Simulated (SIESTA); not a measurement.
The real-space grid cutoff converged with two sets of potentials on MoSi₂ (I4mm, 3 atoms in the cell)

```
MoSi2
1.0
   -1.59698     1.59698     3.90537
    1.59698    -1.59698     3.90537
    1.59698     1.59698    -3.90537
Si Mo
2 1
Direct
  0.67140   0.67140   0.00000
  0.33500   0.33500   0.00000
  0.00000   0.00000   0.00000
```

Base method: GGA PBE, numerical atomic orbitals DZP, PseudoDojo PBE standard norm-conserving potentials (rewritten from UPF to PSML) (SIESTA 5.4.2).

Base settings: XC.functional = GGA; XC.authors = PBE; potentials = PseudoDojo PBE standard; PAO.BasisSize = DZP; PAO.EnergyShift = 0.01 Ry; MeshCutoff = 350 Ry; kgrid.MonkhorstPack = 5 5 5; OccupationFunction = MP; OccupationMPOrder = 0; ElectronicTemperature = 0.1 eV.

Core times come from one kind of shared machine, to one figure; runs under 30 s give none.

**The cutoff of the real-space grid**

The k-point mesh stays at the base's, so the ladder's end is converged at best in this setting alone.

Only quantities that move along the ladder and can be compared are tabulated.

```csv
MeshCutoff,free energy less the last step's (meV/atom),pressure (GPa),largest difference of a force vector from the last step's (eV/Å),core time / last (rough)
122 Ry (124 Ry used),-13.76,5.62,0.010,–
140 Ry (176 Ry used),-7.32,5.54,0.006,–
193 Ry (220 Ry used),-2.48,5.40,0.003,–
315 Ry (452 Ry used),-0.06,5.34,0.000,0.6
350 Ry (495 Ry used),-0.10,5.34,0.001,0.5
420 Ry (451 Ry used),-0.29,5.35,0.001,–
840 Ry (848 Ry used),0.00,5.33,0.000,1
```

Coarsest MeshCutoff that holds the free energy within 1 meV/atom of the last step, with all finer ones: 315 Ry (452 Ry used); the step before is off by 2.5 meV/atom.

Coarsest MeshCutoff that holds the forces within 0.005 eV/Å of the last step, with all finer ones: 193 Ry (220 Ry used); the step before is off by 0.006 eV/Å.

Coarsest MeshCutoff that holds the pressure within 0.05 GPa of the last step, with all finer ones: 315 Ry (452 Ry used); the step before is off by 0.07 GPa.

**The cutoff for other potential files**

Level: DFT, GGA PBE, numerical atomic orbitals DZP, PseudoDojo PBE stringent norm-conserving potentials (rewritten from UPF to PSML).

In this ladder: pseudopotentials = PseudoDojo PBE stringent. At equal grids the results match the standard set's to about 0.01 meV/atom and 0.01 GPa, so for Si and Mo the two sets are in effect the same, and this ladder doesn't show what harder potentials would need.

The second cell is the first with its lattice scaled by 0.98.

The k-point mesh stays at the base's, so the ladder's end is converged at best in this setting alone.

Only quantities that move along the ladder and can be compared are tabulated.

```tsv
MeshCutoff	free energy less the last step's (meV/atom)	energy of the compressed cell less the first (meV/atom)	pressure (GPa)	core time / last (rough)
158 Ry (176 Ry used)	-7.32	63.28	5.54	–
193 Ry (220 Ry used)	-2.47	62.80	5.40	–
245 Ry (299 Ry used)	-0.18	62.40	5.33	–
298 Ry (325 Ry used)	-0.33	62.63	5.34	0.5
350 Ry (495 Ry used)	-0.10	62.58	5.34	0.5
420 Ry (451 Ry used)	-0.29	62.77	5.35	0.7
525 Ry (619 Ry used)	-0.04	62.59	5.33	0.7
700 Ry (707 Ry used)	0.00	62.60	5.33	1
```

Coarsest MeshCutoff that holds the energy of the compressed cell less the first within 0.5 meV/atom of the last step, with all finer ones: 193 Ry (220 Ry used); the step before is off by 0.68 meV/atom.

Coarsest MeshCutoff that holds the free energy within 0.5 meV/atom of the last step, with all finer ones: 245 Ry (299 Ry used); the step before is off by 2.5 meV/atom.

Coarsest MeshCutoff that holds the pressure within 0.1 GPa of the last step, with all finer ones: 193 Ry (220 Ry used); the step before is off by 0.21 GPa.

The energy difference between the two cells stays within 1 meV/atom of the last step's from 158 Ry on, the total only from 245 Ry on: much of the error is common to both cells and cancels.

On the base run: the starting cell has typed, rounded lattice constants, without a prior relaxation at this level. Its lattice was rescaled by up to half a per cent. One atom was moved a little off its site on purpose. Spin polarisation is off. Values carry the incompleteness of an atom-centred basis. In the base run, with a pressure of about 5 GPa the cell is away from its equilibrium volume at this level. Without a gap this k-point mesh is coarse (it stands for a supercell whose shortest vector is 16 Å).
